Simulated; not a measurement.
Take CaO in the rock salt structure (space group Fm-3m, No. 225; a = 4.831 Å) as the base. Axes: x, y, z lie along the cube axes.

Level of theory: PBE (PAW, scalar-relativistic without spin-orbit coupling).

Base values:

| Property | Result |
|---|---|
| Electron mass | 1.4 mₑ along k, 0.44 mₑ across (at X) |

Perturbation: tensile biaxial strain of 0.66 % in the plane normal to [111], as in epitaxy on a mismatched substrate; the out-of-plane cell vector and the atoms relax.

### Question
What does the calculation give for the in-plane stress after the change?

### Answer
The mean in-plane stress (compression positive) is -1.5 GPa.

### Question
Estimate the effect on the electron mass.

### Answer
The electron mass goes from 1.4 mₑ along k, 0.44 mₑ across (at X) to 1.4 mₑ along k, 0.45 mₑ across (at X).

The levels and masses belong to the bands next to the band gap. Masses are band curvatures over ±0.01 Å⁻¹ around the edge. Along k means along the line from Γ to the band edge. No phonon test of stability was made.
